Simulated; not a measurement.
# V2O3, pressure series

Start from V₂O₃ in the corundum structure (space group R-3c, No. 167; a = 4.973 Å, c = 14.009 Å (hexagonal axes); ferromagnetic).

Cell and atoms are relaxed at each pressure.

Computed with r2SCAN (PAW; 500 eV plane waves; spin-orbit coupling left out).

```csv
pressure (GPa),volume per atom (Å³/atom)
0,10.003
0.3,9.990
0.7,9.973
1.5,9.939
3,?
5,9.798
```

### Question
Fit the third-order Birch–Murnaghan form P(V) = (3B₀/2)[(V₀/V)^(7/3) − (V₀/V)^(5/3)]·[1 + (3/4)(B₀′ − 4)((V₀/V)^(2/3) − 1)] (squares taken in P) to the rows shown and predict the withheld row.

### Answer
Least squares on the printed values gives V₀ = 10.003 Å³/atom, B₀ = 230 GPa, B₀′ = 4.5; this predicts 9.877 Å³/atom, and the run gives 9.877 Å³/atom, in agreement.

Other magnetic orders, which the real material may have, were not ruled out. Load acts through the strain it causes; cell and atoms are relaxed under it. No phonon test of stability was made. Competing high-pressure phases were not computed. No Hubbard U is applied, and correlation can decide whether such a compound is a metal.
